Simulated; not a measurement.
```xyz
8
Lattice="13.5000 0.0000 0.0000 0.0000 13.5000 0.0000 0.0000 0.0000 3.8818" Properties=species:S:1:pos:R:3 pbc="T T T"
Mg     5.7377     5.7377     0.0000
O      5.6629     5.6629     1.9409
O      5.6629     7.8371     0.0000
Mg     5.7377     7.7623     1.9409
O      7.8371     5.6629     0.0000
Mg     7.7623     5.7377     1.9409
Mg     7.7623     7.7623     0.0000
O      7.8371     7.8371     1.9409
```

Calculation: PBE (plane waves to 420 eV, PAW). Mesh 1×1×8. No spin polarisation. One-dimensional cell, images about 11 Å apart. An idealised model, cut from the bulk lattice. It keeps the symmetry and period of its start, so it need not be a minimum against all distortions.

**Question.** Tabulate the two highest filled and two lowest empty levels along the axis, from the valence top.

**Answer.** 
```csv
k (2π/c),v2 (eV),v1 (eV),c1 (eV),c2 (eV)
0.000,-0.60,0.00,3.22,–
0.042,-0.59,-0.01,3.25,–
0.083,-0.57,-0.04,3.33,–
0.125,-0.54,-0.10,3.47,–
0.167,-0.50,-0.17,3.64,–
0.208,-0.46,-0.26,3.85,–
0.250,-0.43,-0.36,4.09,–
0.292,-0.40,-0.40,–,–
0.333,-0.39,-0.39,–,–
0.375,-0.39,-0.39,–,–
0.417,-0.39,-0.39,–,–
0.458,-0.40,-0.40,–,–
0.500,-0.41,-0.41,–,–
```
A dash stands for levels within 1 eV of the vacuum level or above it.
